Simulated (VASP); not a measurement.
GaP: transverse stress against strain

GaP (zinc blende, F-43m, 20.045 Å³/atom and stress up to 0.18 GPa in the relaxed cell, cube axes along x, y and z) under an equal strain ε along x and y, with z held. PBEsol in VASP (plane waves, PAW), 480 eV, 10×10×10 Γ-centred mesh, Gaussian smearing 0.05 eV; ions are relaxed, or left where forces stay under 0.02 eV/Å, within the symmetry of each cell. Stress is positive for a compressed cell.

Here s stands for strain and y for stress zz.

| strain (%) | stress zz (GPa) |
|---|---|
| -3.00 | ? |
| -1.50 | 2.17 |
| -1.00 | 1.47 |
| -0.50 | 0.81 |
| 0.00 | 0.18 |
| 0.50 | -0.41 |
| 1.00 | -0.97 |
| 1.50 | -1.49 |

**Question.** Fit y against s with a straight line, and predict the withheld value at s = -3.00.

**Answer.** Means: s 0, y 0.251. About the means, the sum of products is -8.5400 and the sum of squares of s is 7.0000; the slope is their ratio. Least squares gives y = 0.251 - 1.2200·s. Residuals (row less fit): 0.089, -0.001, -0.051, -0.071, -0.051, -0.001, 0.089; standard error 0.072 (degrees of freedom: 5). The slope gives the elastic constant 2C12 = 122 ± 3 GPa (± standard error of the fit, which holds the terms cut off). At the withheld row, y = 0.251 - 1.2200 × (-3.0) = 3.911 GPa. The calculation gives 4.51 GPa, 0.599 GPa above the prediction (10.0 % of the range of y in the table). The row lies outside the fitted rows, so this is an extrapolation. From the scatter of the fitted rows alone, a prediction at this place has a standard error of 0.113 GPa, so the miss is 5.3 times that.

A polynomial of degree 2 through the 12 other runs of the series gives 4.47 there, so most of the miss is curvature that the fit leaves out. Rows are the converged runs of the series near zero and its far end, less any whose ions stayed unrelaxed beside relaxed ones; series whose fitted rows scatter by over a few per cent of the range, as at a crossing or softening among them, aren't shown in this form. Most that stay on the fit to the last digits aren't either.
